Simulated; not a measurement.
System: Ti2Ga (P6₃/mmc, No. 194). Method: PBE (PAW).

Numerical settings: plane-wave cutoff 500 eV, no spin polarisation, scalar-relativistic PAW data made under PBE.

Computed at the level's own relaxed cell.

Predict the volume per atom, lattice parameter a and c axis length.


* **volume per atom**: 16.23 Å³/atom
* **lattice parameter a**: 4.535 Å
* **c axis length**: 5.466 Å

The computed numbers hold no vibrational or temperature effects.

Cost on a shared machine: very roughly 4 core-minutes.
